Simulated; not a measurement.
The starting structures come from a database of crystals and need not be the phases stable at ambient conditions.

Input:

```
CELL_PARAMETERS angstrom
      4.20360     0.00000     0.00000
     -2.10180     3.64043     0.00000
      2.10180     1.21348     3.43223
ATOMIC_POSITIONS crystal
  Mg 0.00000 0.00000 0.00000
  Te 0.00000 0.50000 0.50000
```

Space group of this cell: Fm-3m, rock salt. The cell is taken as given; by PBEsol its mean pressure is -1.0 GPa.

Computed with PBEsol (plane waves, PAW).

The current runs along the normal of the first two printed vectors; no spin-orbit coupling. Scaled by the factor s: the length along the current (ions clamped). Meshes 10×10×10 and 12×12 across the current in all rows.

```tsv
s	mean pressure (GPa)	slowest mid-gap decay constant κ (1/Å)
0.97	0.5	?
1.00	-1.0	0.073
1.03	-2.2	0.088
```

**Question.** Take the slope of the slowest mid-gap decay constant κ against ln s from the two given rows, extrapolate to s = 0.97, and say what the run there gives.

**Answer.** Slope = (0.088 − 0.073) / ln 1.03 = 0.507 1/Å. The line gives 0.073 + (0.507) × ln 0.97 = 0.058 1/Å. The run gives 0.057 1/Å, close to the line, but this is no sign of a linear law. Across the current, the slowest mid-gap state lies at the zone centre for s = 0.97 and 1.00 and at the zone edge for s = 1.03, and the gap is largest at s = 1.00 (0.44 eV, against 0.25 eV at 0.97 and 0.32 eV at 1.03).
